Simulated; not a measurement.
Take Ag in the fcc (Cu type) structure (space group Fm-3m, No. 225; a = 4.148 Å; relaxed with 0.1 eV smearing) as the base. Axes: x, y, z lie along the cube axes.

It is then changed as follows: the cell is stretched by 4.92 % along x with no lateral relaxation, atoms relaxed at fixed cell.

Levels (PAW): PBE (420 eV, spin-orbit coupling left out); r2SCAN (500 eV, no spin-orbit coupling).

The geometry is relaxed with PBE.

```
Item             Value
------------  --------
PBE pressure  -3.7 GPa
```

With r2SCAN at the same geometry, the pressure drops by 2.7 GPa to -6.4 GPa.

Single points use the geometry relaxed with PBE. Their cutoffs differ, which shifts pressures a little. The cells carry an imposed strain or load. Whether these cells are dynamically stable was not tested.
